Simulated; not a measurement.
Step by step: formation energy of ZnS (wurtzite, P6₃mc) from the elements

Consider the formation energy of ZnS (wurtzite, P6₃mc) from the elements. Reaction: S (Fddd) + Zn (hcp) → ZnS (wurtzite). Negative: the products are lower in energy. The value is per atom of the solid.

ZnS (wurtzite, P6₃mc), 4 atoms in the cell. Conventional cell: a = 3.795 Å, b = 3.795 Å, c = 6.235 Å, α = 90.00°, β = 90.00°, γ = 120.00°.

The program with PAW potentials; structures come from PBE+D3(BJ) relaxations, nuclei static, no net charge. The program runs with its PAW set soft_1. Other levels take these structures. The lattices are those relaxed with PBE+D3(BJ), so at other levels the solids can be strained, which adds to the spread. Larger cells are relaxed from a start prepared with the learned potential CHGNet, on a coarser mesh till forces fall under 0.03 eV/Å, which some starts already meet. Space groups of crystals are read within 0.01 Å.

Total energies of the cells in eV, at zero smearing width. They compare only within one column; the weights balance every element.

| cell | atoms | weight | PBE+D3(BJ) | PBEsol |
|---|---|---|---|---|
| ZnS (wurtzite) | 4 | +16 | -8446.68664 | -8334.86926 |
| S (Fddd) | 32 | −1 | -28872.18946 | -28316.48474 |
| Zn (hcp) | 2 | −16 | -6638.89600 | -6561.81353 |

PBE+D3(BJ): 16 × (-8446.68664) − (-28872.18946) − 16 × (-6638.89600) = -52.461 eV; dividing by 64 atoms gives -0.82 eV/atom.

PBEsol: 16 × (-8334.86926) − (-28316.48474) − 16 × (-6561.81353) = -52.407 eV; dividing by 64 atoms gives -0.82 eV/atom.

What follows from the PBE+D3(BJ) value: A formula unit of ZnS has 2 atoms, so it forms with -0.8197 × 2 = -1.639 eV, or -158.1 kJ/mol at 96.485 kJ/mol per eV.
